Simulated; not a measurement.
Start from a 16-atom supercell of NaF in the rock salt structure (space group Fm-3m, No. 225; a = 4.7016 Å) at its relaxed geometry.

Computed with DFT with PBE, PAW potentials and a 420 eV plane-wave cutoff, spin-orbit coupling left out.

One neutral defect a cell, atoms relaxed at fixed cell.

One change was made to it. Results:

```csv
quantity,base,after
largest displacement of a host atom from its site in the perfect cell,–,0.05 Å
pressure,0.0 GPa,1.7 GPa
```

**Question.** Which change produced these results?
A. Na interstitial (started 1.84 Å from the nearest host atom)
B. F vacancy
C. K on a Na site, symmetric start
D. Na on a F site (antisite)

**Answer.** B, F vacancy. For comparison, the pressure in the other runs: K on a Na site, symmetric start gives 3.3 GPa; Na interstitial (started 1.84 Å from the nearest host atom) gives 9.1 GPa; Na on a F site (antisite) gives 7.7 GPa.

NaF itself is non-magnetic, but an isolated neutral F vacancy (an F centre) holds one unpaired electron; the vacancy run here did not keep its starting moments, and a lower magnetic state was not ruled out. The cell is small, so the values are those of an ordered compound at a high defect concentration; dilute-limit values will differ. The mesh was chosen for an insulator and is coarse for the gapless case. Defects with a symmetric start kept the site's symmetry and may sit on a saddle; the others started slightly shaken. Seeded moments were not kept for F vacancy, K on a Na site, Na interstitial (started 1.84 Å from the nearest host atom) and Na on a F site (antisite).
